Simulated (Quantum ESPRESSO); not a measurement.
Worked example: self-consistent single point of a (100) slab of Mo3Si (cut from a parent of space group no. 223; 16 atoms in the cell) in Quantum ESPRESSO.

Method: PBE, GBRV 1.5 ultrasoft (PBE) pseudopotentials (plane waves; Quantum ESPRESSO).

```
CELL_PARAMETERS angstrom
      4.84110     0.00000     0.00000
      0.00000     4.84110     0.00000
      0.00000     0.00000    24.55750
ATOMIC_POSITIONS crystal
  Si 0.50000 0.50000 0.37555
  Si 0.00000 0.00000 0.47511
  Si 0.50000 0.50000 0.57467
  Si 0.00000 0.00000 0.67423
  Mo 0.00000 0.50000 0.32577
  Mo 0.25000 0.00000 0.37555
  Mo 0.75000 0.00000 0.37555
  Mo 0.00000 0.50000 0.42533
  Mo 0.50000 0.75000 0.47511
  Mo 0.50000 0.25000 0.47511
  Mo 0.00000 0.50000 0.52489
  Mo 0.25000 0.00000 0.57467
  Mo 0.75000 0.00000 0.57467
  Mo 0.00000 0.50000 0.62445
  Mo 0.50000 0.75000 0.67423
  Mo 0.50000 0.25000 0.67423
```

Reference input (self-consistent single point, DFT, PBE, plane waves, GBRV 1.5 ultrasoft (PBE) pseudopotentials): ecutwfc = 40 Ry; ecutrho = 320 Ry; occupations = smearing; smearing = cold; degauss = 0.0099958 Ry; mixing_mode = local-TF; potentials = {Si: si_pbe_v1.uspp.F.UPF, Mo: mo_pbe_v1.uspp.F.UPF}; K_POINTS = automatic 4 4 1 0 0 0; tefield = true; dipfield = true; edir = 3; emaxpos = 0.97. This run's input differs from it in these lines:

```diff
@@ -20,4 +20,4 @@
  occupations = 'smearing',
- smearing = 'cold',
- degauss = 0.0099958,
+ smearing = 'fd',
+ degauss = 0.0073499,
  edir = 3,
```

Output (repeated stretches shortened):

```
     Self-consistent Calculation

     iteration #  1     ecut=    40.00 Ry     beta= 0.30

---- Real-time Memory Report at c_bands before calling an iterative solver
          1274 MiB given to the printing process from OS
           530 MiB allocation reported by mallinfo(arena+hblkhd)
------------------

     negative rho (up, down):  1.506E-03 0.000E+00

     Adding external electric field

     Computed dipole along edir(3) :
        Elec. dipole          0.4072 Ry au,          1.0350 Debye
        Ion. dipole           0.4072 Ry au,          1.0351 Debye
        Dipole                0.0120 Ry au,          0.0306 Debye
   [... lines left out ...]
          1713 MiB given to the printing process from OS
           584 MiB allocation reported by mallinfo(arena+hblkhd)
------------------

     negative rho (up, down):  5.438E-03 0.000E+00

     Adding external electric field

     Computed dipole along edir(3) :
        Elec. dipole          0.4078 Ry au,          1.0366 Debye
        Ion. dipole           0.4072 Ry au,          1.0351 Debye
        Dipole               -0.1821 Ry au,         -0.4629 Debye
        Dipole field         -0.0006 Ry au,

        Potential amp.        0.0520 Ry
        Total length         44.0866 bohr
     End of self-consistent calculation

     the Fermi energy is     5.5822 ev

!    total energy              =   -1710.19846603 Ry
     estimated scf accuracy    <          3.7E-10 Ry
     smearing contrib. (-TS)   =      -0.02658859 Ry
     internal energy E=F+TS    =   -1710.17187744 Ry

     electric field correction =       0.00010730 Ry

     convergence has been achieved in  30 iterations

     negative rho (up, down):  5.438E-03 0.000E+00

     Forces acting on atoms (cartesian axes, Ry/au):

     atom    1 type  1   force =    -0.00000001    0.00000000   -0.03599733
     atom    2 type  1   force =    -0.00000000   -0.00000000   -0.00229054
     atom    3 type  1   force =    -0.00000001    0.00000000    0.00895171
     atom    4 type  1   force =    -0.00000000    0.00000000    0.00337479
   [... lines left out ...]
     atom   13 type  2   force =     0.00098541   -0.00000000    0.00499143
     atom   14 type  2   force =     0.00000002   -0.00000001    0.08858125
     atom   15 type  2   force =    -0.00000002    0.00943954   -0.05404597
     atom   16 type  2   force =    -0.00000001   -0.00943956   -0.05404597

     Total force =     0.167502     Total SCF correction =     0.000073

   JOB DONE.
```

The run converged in 30 iterations. Against the reference run the free energy falls by 9.8 meV/atom and the largest force goes from 2.307 to 2.278 eV/Å.

The starting cell has typed, rounded lattice constants, without a prior relaxation at this level. The slab is cut from that crystal, and its faces are unrelaxed. Its lattice was rescaled in the plane by a random factor within 2.5 % of one. Spin polarisation is off. Forces in this geometry exceed 1 eV/Å.

Cost on one core of a shared machine: roughly 20 min.
